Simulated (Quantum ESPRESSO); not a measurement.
Output of a Quantum ESPRESSO run (abridged):

```
     G-vector sticks info
     --------------------
     sticks:   dense  smooth     PW     G-vecs:    dense   smooth      PW
     Sum        2315    1855    527                70225    50331    7657

     bravais-lattice index     =            7
     lattice parameter (alat)  =      10.0590  a.u.
     unit-cell volume          =    1052.7997 (a.u.)^3
     number of atoms/cell      =           12
     number of atomic types    =            3
     number of electrons       =       116.00
     number of Kohn-Sham states=           70
     kinetic-energy cutoff     =      50.0000  Ry
     charge density cutoff     =     250.0000  Ry
     scf convergence threshold =      1.0E-09
     mixing beta               =       0.7000
     number of iterations used =            8  plain     mixing
     Exchange-correlation= SLA  PZ   NOGX NOGC
                           (   1   1   0   0   0   0   0)

     crystal axes: (cart. coord. in units of alat)
               a(1) = (   0.500000  -0.500000   1.034379 )
               a(2) = (   0.500000   0.500000   1.034379 )
               a(3) = (  -0.500000  -0.500000   1.034379 )

     reciprocal axes: (cart. coord. in units 2 pi/alat)
               b(1) = (  1.000000 -1.000000  0.000000 )
               b(2) = (  0.000000  1.000000  0.483382 )
               b(3) = ( -1.000000  0.000000  0.483382 )

     ./zn_lda_v1.uspp.F.UPF
     Pseudo is Ultrasoft, Zval = 20.0
     Using radial grid of  943 points,  6 beta functions with:
     Q(r) pseudized with  8 coefficients,  rinner =    1.100   1.100   1.100
                                                       1.100   1.100

     ./f_lda_v1.4.uspp.F.UPF
     Pseudo is Ultrasoft, Zval =  7.0
     Using radial grid of  799 points,  4 beta functions with:
     Q(r) pseudized with  8 coefficients,  rinner =    0.950   0.950   0.950

     ./ca_lda_v1.uspp.F.UPF
     Pseudo is Ultrasoft + core correction, Zval = 10.0
   [... lines left out ...]
                       cart. coord. in units 2pi/alat
        k(    1) = (   0.0000000   0.0000000   0.1208454), wk =   0.0625000
        k(    2) = (  -0.2500000   0.0000000   0.2416909), wk =   0.2500000
        k(    3) = (   0.5000000   0.0000000  -0.1208454), wk =   0.2500000
        k(    4) = (   0.2500000   0.0000000   0.0000000), wk =   0.1250000
        k(    5) = (  -0.2500000   0.2500000   0.3625363), wk =   0.2500000
        k(    6) = (   0.5000000   0.2500000   0.0000000), wk =   0.1250000
        k(    7) = (   0.2500000   0.2500000   0.1208454), wk =   0.2500000
        k(    8) = (   0.5000000  -0.5000000  -0.3625363), wk =   0.1250000
        k(    9) = (   0.2500000  -0.5000000  -0.2416909), wk =   0.2500000
        k(   10) = (   0.0000000   0.0000000   0.3625363), wk =   0.0625000
        k(   11) = (   0.7500000   0.0000000   0.0000000), wk =   0.1250000
        k(   12) = (   0.2500000   0.5000000   0.0000000), wk =   0.1250000

     Dense  grid:    70225 G-vectors     FFT dimensions: (  64,  64,  64)

     Smooth grid:    50331 G-vectors     FFT dimensions: (  60,  60,  60)

     Initial potential from superposition of free atoms

     starting charge     115.9903, renormalised to     116.0000
     Self-consistent Calculation

     iteration #  1     ecut=    50.00 Ry     beta= 0.70
     Davidson diagonalization with overlap
     ethr =  1.00E-02,  avg # of iterations =  2.0

     total energy              =   -1461.61058258 Ry
     estimated scf accuracy    <       1.38133545 Ry

     iteration #  2     ecut=    50.00 Ry     beta= 0.70
     Davidson diagonalization with overlap
     ethr =  1.19E-03,  avg # of iterations =  2.2

     total energy              =   -1461.91668836 Ry
     estimated scf accuracy    <       1.59498414 Ry

     iteration #  3     ecut=    50.00 Ry     beta= 0.70
     Davidson diagonalization with overlap
     ethr =  1.19E-03,  avg # of iterations =  2.0

     total energy              =   -1462.23924664 Ry
     estimated scf accuracy    <       0.00971676 Ry

   [... 5 blocks of this kind left out ...]

     iteration #  9     ecut=    50.00 Ry     beta= 0.70
     Davidson diagonalization with overlap
     ethr =  2.60E-12,  avg # of iterations =  2.0

     total energy              =   -1462.24127559 Ry
     estimated scf accuracy    <          1.0E-09 Ry

     iteration # 10     ecut=    50.00 Ry     beta= 0.70
     Davidson diagonalization with overlap
     ethr =  8.72E-13,  avg # of iterations =  2.0
     End of self-consistent calculation

          k = 0.0000 0.0000 0.1208 (  6303 PWs)   bands (ev):

  -117.6957-117.6957 -72.3887 -72.3885 -72.3545 -72.3545 -72.3543 -72.3543
   -32.7228 -32.6987 -17.1590 -17.1526 -16.9179 -16.9179 -16.7204 -16.7204
   -16.6503 -16.5126 -13.8923 -13.8923 -13.8629 -13.7451 -13.7451 -13.5887
    -0.8976  -0.8741  -0.8741  -0.8597  -0.8069  -0.5771  -0.3824  -0.3824
    -0.3648  -0.2901  -0.0089   0.0492   0.4589   0.5887   0.5887   1.1820
     1.2517   1.2757   1.2757   1.6180   1.6180   1.6300   2.0872   2.1445
     2.2744   2.3072   2.3072   2.4734   2.4734   2.4939   2.8141   2.8141
     2.8630   2.8837   8.1103  11.2855  11.5660  11.6629  12.1165  12.5711
    12.8054  12.8084  12.8239  12.8239  13.0413  13.0413

          k =-0.2500 0.0000 0.2417 (  6311 PWs)   bands (ev):

  -117.6957-117.6957 -72.3887 -72.3886 -72.3545 -72.3545 -72.3544 -72.3544
   -32.7187 -32.7027 -17.1924 -17.1340 -16.9656 -16.9371 -16.7164 -16.6618
   -16.6013 -16.5239 -13.9565 -13.9385 -13.8285 -13.7253 -13.6927 -13.6135
    -0.9630  -0.9158  -0.8576  -0.7629  -0.6208  -0.5851  -0.5192  -0.4099
    -0.2755  -0.1488  -0.0128   0.0458   0.4054   0.5982   0.6518   0.9934
     1.1055   1.1892   1.4391   1.6466   1.8062   1.9683   1.9795   2.1074
     2.1563   2.1951   2.2960   2.3423   2.5333   2.5505   2.6180   2.7019
     2.8472   2.8743   8.9158  10.6861  11.5497  11.6611  12.0831  12.3202
    12.5646  12.7013  12.9286  13.0671  13.3120  13.3751

   [... 10 blocks of this kind left out ...]

     the Fermi energy is     5.7496 ev

!    total energy              =   -1462.24127559 Ry
     estimated scf accuracy    <          1.2E-11 Ry
     smearing contrib. (-TS)   =      -0.00000000 Ry
     internal energy E=F+TS    =   -1462.24127559 Ry

     The total energy is F=E-TS. E is the sum of the following terms:
     one-electron contribution =   -1141.19262551 Ry
     hartree contribution      =     619.77666332 Ry
     xc contribution           =    -180.18496503 Ry
     ewald contribution        =    -760.64034838 Ry

     convergence has been achieved in  10 iterations

     Forces acting on atoms (cartesian axes, Ry/au):

     atom    1 type  1   force =     0.00000000    0.00000000   -0.00000000
     atom    2 type  1   force =     0.00000000    0.00000000   -0.00000000
     atom    3 type  2   force =    -0.00377704   -0.00350931   -0.00766722
     atom    4 type  2   force =     0.00350931   -0.00377704   -0.00766722
     atom    5 type  2   force =     0.00377704    0.00350931   -0.00766722
     atom    6 type  2   force =    -0.00350931    0.00377704   -0.00766722
     atom    7 type  2   force =     0.00377704    0.00350931    0.00766722
     atom    8 type  2   force =    -0.00350931    0.00377704    0.00766722
     atom    9 type  2   force =    -0.00377704   -0.00350931    0.00766722
     atom   10 type  2   force =     0.00350931   -0.00377704    0.00766722
     atom   11 type  3   force =    -0.00000000    0.00000000    0.00000000
     atom   12 type  3   force =     0.00000000    0.00000000   -0.00000000

     Total force =     0.026133     Total SCF correction =     0.000007

          total   stress  (Ry/bohr**3)                   (kbar)     P=      -66.90
  -0.00047095   0.00000000   0.00000000          -69.28        0.00        0.00
   0.00000000  -0.00047095  -0.00000000            0.00      -69.28       -0.00
   0.00000000  -0.00000000  -0.00042248            0.00       -0.00      -62.15

   JOB DONE.
```

The lines left out also held the smearing (Gaussian, 0.0036749 Ry) and the atomic sites, here in crystal coordinates:

```
Zn   0.000  0.000  0.000
Zn  -0.500  0.250  0.750
F   -0.425  0.357  0.252
F   -0.605  0.182  0.107
F   -0.575  0.827  0.932
F   -0.395  0.502  0.577
F   -0.075  0.893  0.498
F   -0.895  0.068  0.643
F   -0.925  0.423  0.818
F   -0.105  0.748  0.173
Ca   0.000  0.500  0.500
Ca  -0.500  0.750  0.250
```

Question: Reconstruct the input of this run from the log and these sites.

Answer: Other spellings and defaults could give the same log, and not every line can be read from it. The input that was run (DFT, LDA (PZ), plane waves, GBRV 1.5 ultrasoft (LDA) pseudopotentials):

```fortran
&control
 calculation = 'scf',
 outdir = './tmp/',
 pseudo_dir = './',
 tprnfor = .true.,
 tstress = .true.,
/
&system
 ibrav = 7,
 A = 5.3230000000,
 C = 11.0120000000,
 nat = 12,
 ntyp = 3,
 ecutwfc = 50,
 ecutrho = 250,
 occupations = 'smearing',
 smearing = 'gauss',
 degauss = 0.0036749,
/
&electrons
 conv_thr = 1.0d-9,
/
ATOMIC_SPECIES
Zn    65.3800  zn_lda_v1.uspp.F.UPF
F     18.9984  f_lda_v1.4.uspp.F.UPF
Ca    40.0780  ca_lda_v1.uspp.F.UPF
ATOMIC_POSITIONS crystal
Zn    0.0000000000    0.0000000000    0.0000000000
Zn   -0.5000000000    0.2500000000    0.7500000000
F    -0.4250000000    0.3570000000    0.2520000000
F    -0.6050000000    0.1820000000    0.1070000000
F    -0.5750000000    0.8270000000    0.9320000000
F    -0.3950000000    0.5020000000    0.5770000000
F    -0.0750000000    0.8930000000    0.4980000000
F    -0.8950000000    0.0680000000    0.6430000000
F    -0.9250000000    0.4230000000    0.8180000000
F    -0.1050000000    0.7480000000    0.1730000000
Ca    0.0000000000    0.5000000000    0.5000000000
Ca   -0.5000000000    0.7500000000    0.2500000000
K_POINTS automatic
4 4 4  1 1 1
```

The starting cell comes from a database of published, mostly measured structures (it also holds non-ambient and calculated ones), without a prior relaxation at this level. With a pressure of about -7 GPa the cell is away from its equilibrium volume at this level.
